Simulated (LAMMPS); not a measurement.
SiO2 (quartz) at 200 K and zero pressure, started from the crystal, with several potentials, in cells of their own sizes.

The levels:
- SiO.1990.vashishta: classical MD, pair style vashishta, file SiO.1990.vashishta (LAMMPS); P. Vashishta, R. K. Kalia, J. P. Rino, and I. Ebbsjo, Phys. Rev. B 41, 12197 (1990).
- SiO.1994.vashishta: classical MD, pair style vashishta, file SiO.1994.vashishta (LAMMPS); Nakano, Kalia, and Vashishta, J. Non-Crystal. Solids, v. 171, p. 157 (1994)
- SiO.1997.vashishta: classical MD, pair style vashishta, file SiO.1997.vashishta (LAMMPS); Broughton, Meli,Vashishta,and Kalia, Phys Rev B, v. 56, p. 611 (1997)
- SiO.tersoff: classical MD, pair style tersoff, file SiO.tersoff (LAMMPS); S. Mumetoh et al, Comp Mat Sci, 39, 334-339 (2007)
- ionic pair potential bks1990: classical MD, Buckingham potential of van Beest, Kramer and van Santen, Phys. Rev. Lett. 64, 1955 (1990), used with rigid ions (no shells), PPPM sums, short-range terms cut at 10 Å, modified for these runs by an r^-4 repulsive force inside the short-range force's maximum (LAMMPS)

```tsv
potential	state	volume	first peak of g(r), O-Si	coordination number of O by Si	mean phonon frequency	rough cost (ms per atom and simulated ps)
ionic pair potential bks1990	crystal; no diffusion seen in 21 ps	12.902 ± 0.001 Å³/atom	1.61 Å, height 28.3	2.00 (counted to 2.22 Å)	18.5 THz	10 to 30
SiO.tersoff	crystal; no diffusion seen in 30 ps	13.8057 ± 0.0004 Å³/atom	1.63 Å, height 30.2	2.00 (counted to 2.22 Å)	17.1 THz	1 to 3
SiO.1990.vashishta	crystal; no diffusion seen in 30 ps	11.9803 ± 0.0004 Å³/atom	1.61 Å, height 28.6	2.00 (counted to 2.22 Å)	20.6 THz	10 to 30
SiO.1994.vashishta	crystal; no diffusion seen in 30 ps	13.2103 ± 0.0002 Å³/atom	1.62 Å, height 34.5	2.00 (counted to 2.22 Å)	19.4 THz	1 to 3
SiO.1997.vashishta	crystal; no diffusion seen in 30 ps	12.8632 ± 0.0008 Å³/atom	1.60 Å, height 18.7	2.00 (counted to 2.30 Å)	9.8 THz	1 to 3
```

Costs are rough: whole-run CPU time with set-up and analysis, from shared machines, in bands a factor of about three wide.

States go by the mean squared displacement: a species diffuses where it passes 1.5 Å², still rises and gives D over 1e-6 cm²/s; a crystal has left its structure where atoms lie 0.35 Å off their sites on average or a cubic box changes its shape by 3 %, or the axial ratios of another lie 8 % off the starting cell's, which the potential's own relaxation can also do.

Errors shown are sampling errors alone.
